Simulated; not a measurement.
We consider tetragonal perovskite PbTiO3, described by r²SCAN (plane waves, PAW).

Settings: plane-wave cutoff 600 eV, 6×6×6 k mesh, no spin polarisation, scalar-relativistic PAW data made under PBE.

Computed at the level's own relaxed cell.

Elastic tensor (GPa, Voigt notation, ions relaxed):

```
  219.2   100.4    64.9     0.0     0.0     0.0
  100.4   219.2    64.9     0.0     0.0     0.0
   64.9    64.9    45.9     0.0     0.0     0.0
    0.0     0.0     0.0    51.2     0.0     0.0
    0.0     0.0     0.0     0.0    51.2     0.0
    0.0     0.0     0.0     0.0     0.0   103.1
```

Work out the Voigt, Reuss and Hill averages of the bulk and shear moduli, Young's modulus and Poisson's ratio from the printed constants.

K_V = [C11 + C22 + C33 + 2(C12 + C13 + C23)]/9 = [484.3 + 2 × 230.2]/9 = 105.0 GPa. G_V = [484.3 − 230.2 + 3 × 205.5]/15 = 58.0 GPa. From the compliances S = C⁻¹, K_R = 41.1 and G_R = 30.0 GPa. Hill means: K = 73.0, G = 44.0 GPa. E = 9KG/(3K + G) = 110 GPa, ν = (3K − 2G)/(6K + 2G) = 0.25, K/G = 1.66.

Measured, for comparison: elastic constant C11 237 GPa, elastic constant C12 90 GPa, elastic constant C44 69 GPa, elastic constant C33 60 GPa, elastic constant C13 70 GPa, elastic constant C66 104 GPa (room temperature, not corrected to a static lattice; as tabulated in arXiv:0803.1729). Computed (rounded) less measured: elastic constant C11 -8 %, elastic constant C12 +11 %, elastic constant C44 -26 %, elastic constant C33 -24 %, elastic constant C13 -7 %, elastic constant C66 -1.0 %.

Spin–orbit coupling is not included; it can shift volumes and moduli of such heavy elements.

The computed numbers hold no vibrational or temperature effects.
